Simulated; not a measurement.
ZrSiO4 (I4₁/amd, No. 141), treated with LDA (PAW).

Numerical settings: plane-wave cutoff 500 eV, 10×10×10 k mesh, gaussian smearing 0.02 eV, scalar-relativistic PAW data made under PBE.

Cell (relaxed at this level):

```yaml
crystal:
  lattice:
    - [-3.28107, 3.28107, 2.96764]
    - [3.28107, -3.28107, 2.96764]
    - [3.28107, 3.28107, -2.96764]
  atoms:
    - { symbol: Zr, position: [0.00000, 0.00000, 0.00000] }
    - { symbol: Zr, position: [0.75000, 0.25000, 0.50000] }
    - { symbol: Si, position: [0.50000, 0.50000, 0.00000] }
    - { symbol: Si, position: [0.25000, 0.75000, 0.50000] }
    - { symbol: O, position: [0.13452, 0.31905, 0.81547] }
    - { symbol: O, position: [0.06905, 0.75358, 0.68453] }
    - { symbol: O, position: [0.50358, 0.31905, 0.18453] }
    - { symbol: O, position: [0.06905, 0.38452, 0.31547] }
    - { symbol: O, position: [0.61548, 0.93095, 0.68453] }
    - { symbol: O, position: [0.68095, 0.86548, 0.18453] }
    - { symbol: O, position: [0.24642, 0.93095, 0.31547] }
    - { symbol: O, position: [0.68095, 0.49642, 0.81547] }
```

Question: Give the computed band gap.

Answer: 
* **band gap**: 4.78 eV (on the SCF k mesh)

Measured, for comparison: band gap 6 eV (temperature not stated, not corrected to a static lattice, experimental value as cited; as tabulated in Pruneda and Artacho (2005), arXiv:cond-mat/0410737).

Spin–orbit coupling is not included.

It cost roughly 7 core-minutes of CPU time.
